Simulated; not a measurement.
LiGaO₂ (R-3m, No. 166, 4 atoms in the cell; start mp-8002; another space group than a measured phase of this formula) was calculated with PBEsol (PAW).

Run with plane-wave cutoff 500 eV, 16×16×16 k mesh, gaussian smearing 0.02 eV, scalar-relativistic PAW data made under PBE.

Cell (relaxed at this level):

```
CELL_PARAMETERS angstrom
      1.45632     0.84081     4.81091
     -1.45632     0.84081     4.81091
      0.00000    -1.68161     4.81091
ATOMIC_POSITIONS crystal
  Li 0.00000 0.00000 0.00000
  Ga 0.50000 0.50000 0.50000
  O  0.75812 0.75812 0.75812
  O  0.24188 0.24188 0.24188
```

### Question
Give the computed band gap.

### Answer

* **band gap**: 4.01 eV (on the SCF k mesh)

Note: the relaxation could not lower the start's symmetry, so the cell can be a saddle point above a distorted one.

Spin–orbit coupling is not included.

Static lattice: no zero-point or thermal effects.

Computing time: about 2.2 core-minutes (a rough figure).

A start named mp-… is a Materials Project structure, which need not be a measured phase.

The program is a quantum-chemistry and plane-wave code.
